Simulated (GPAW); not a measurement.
GPAW run on CdSiP2 (I-42d, 8 atoms in the cell): self-consistent single point.

Computed with LDA (Perdew-Wang 92), GPAW PAW datasets LDA (gpaw-data 1.0.1) (plane waves; GPAW 25.7.0).

```yaml
crystal:
  lattice:
    - [-2.75250, 2.75250, 5.42432]
    - [2.75250, -2.75250, 5.42432]
    - [2.75250, 2.75250, -5.42432]
  atoms:
    - { symbol: Cd, position: [0.75000, 0.25000, 0.50000] }
    - { symbol: Cd, position: [0.00000, 0.00000, 0.00000] }
    - { symbol: Si, position: [0.25000, 0.75000, 0.50000] }
    - { symbol: Si, position: [0.50000, 0.50000, 0.00000] }
    - { symbol: P, position: [0.13240, 0.12500, 0.50740] }
    - { symbol: P, position: [0.61760, 0.62500, 0.49260] }
    - { symbol: P, position: [0.37500, 0.86760, 0.99260] }
    - { symbol: P, position: [0.87500, 0.38240, 0.00740] }
```

Reference input (self-consistent single point, DFT PBE, plane waves, GPAW PAW datasets PBE (gpaw-data 1.0.1)): mode = pw; ecut = 550 eV; xc = PBE; kpts = 5 5 5; mesh shift (steps) = 0 0 0; occupations.name = methfessel-paxton; occupations.width = 0.136 eV; occupations.order = 0; nbands = -12; symmetry.symmorphic = false; symmetry.tolerance = 0.0005; maxiter = 150. This run's input differs from it in these lines:

```diff
@@ -19,6 +19,7 @@
 calc = GPAW(mode=PW(550),
-            xc='PBE',
+            xc='LDA',
             kpts=(5, 5, 5),
             occupations={'name': 'methfessel-paxton', 'width': 0.136, 'order': 0},
-            nbands=-12,
+            nbands=-4,
+            convergence={'bands': -2},
             symmetry={'symmorphic': False, 'tolerance': 0.0005},
```

Its files differ too (potentials: GPAW PAW datasets LDA (gpaw-data 1.0.1)).

Log, with long lists cut:

```
     iter     time        total  log10-change:
                         energy   eigst   dens
iter:   1 --:--:--   -41.526787   +0.31
iter:   2 --:--:--   -41.403583   -0.82  -1.05
iter:   3 --:--:--   -40.396623   -1.07  -1.07
iter:   4 --:--:--   -40.443245   -1.30  -1.30
iter:   5 --:--:--   -40.504424   -1.23  -1.52
   [... 4 lines left out ...]
iter:  10 --:--:--   -40.387621   -2.03  -2.01
iter:  11 --:--:--   -40.406555   -1.44  -2.14
iter:  12 --:--:--   -40.279452   -2.36  -1.89
iter:  13 --:--:--   -40.289234   -2.38  -2.51
iter:  14 --:--:--   -40.275659c  -3.32  -2.50
iter:  15 --:--:--   -40.283624c  -2.80  -2.71
iter:  16 --:--:--   -40.274757c  -3.35  -2.68
iter:  17 --:--:--   -40.275027c  -4.16  -3.13
iter:  18 --:--:--   -40.274877c  -4.39  -3.19
   [... 5 lines left out ...]
iter:  24 --:--:--   -40.274762c  -6.52  -3.56
iter:  25 --:--:--   -40.274784c  -5.97  -3.62
iter:  26 --:--:--   -40.274827c  -4.75  -3.67
iter:  27 --:--:--   -40.274746c  -5.55  -3.69
iter:  28 --:--:--   -40.274745c  -6.24  -4.27c
iter:  29 --:--:--   -40.274747c  -6.83  -4.20c
iter:  30 --:--:--   -40.274745c  -7.32  -4.38c
iter:  31 --:--:--   -40.274744c  -7.82c -4.49c
Converged after 31 iterations.

Dipole moment: (-0.498163, 0.498163, 0.000000) |e|*Ang

Energy contributions relative to reference atoms: (reference = -356879.782899)

Kinetic:        +56.012272
Potential:      -48.807159
External:        +0.000000
XC:             -47.559754
Entropy (-ST):   -0.000000
Local:           +0.079896
SIC:             +0.000000
--------------------------
Free energy:    -40.274744
Extrapolated:   -40.274744

Showing only first 2 kpts
 Kpt  Band  Eigenvalues  Occupancy
  0    24      5.42508    2.00000
  0    25      5.54811    2.00000
  0    26      6.67328    0.00000
  0    27      6.99993    0.00000

  1    24      4.63188    2.00000
  1    25      5.29518    2.00000
  1    26      7.20160    0.00000
  1    27      7.66812    0.00000

Fermi level: 6.09439

Gap: 1.101 eV
Transition (v -> c):
   [... lines left out ...]
Direct gap: 1.125 eV
   [... lines left out ...]
  2 Si    0.00000    0.00000    0.00000
  3 Si    0.00000    0.00000    0.00000
  4 P     0.00000    2.13816   -0.00000
  5 P     0.00000   -2.13816   -0.00000
  6 P    -2.13816    0.00000    0.00000
  7 P     2.13816    0.00000    0.00000

Stress tensor:
    -0.003090     0.000000     0.000000
     0.000000    -0.003090     0.000000
     0.000000     0.000000     0.001915
Stress (GPa, Voigt): [-0.495  -0.495   0.3069  0.      0.      0.    ]
```

The run converged in 31 iterations. GPAW prints stress with tension positive. Against the reference run the pressure goes from 5.38 to 0.23 GPa and the largest force goes from 2.453 to 2.138 eV/Å.

The starting cell was generated: these elements placed on a structure prototype, without a prior relaxation; it need not be a known phase or ordering of this composition. Its lattice was rescaled by a random factor within 2.5 % of one. Forces in this geometry exceed 1 eV/Å.

Cost on one core of a shared machine: roughly 80 s.
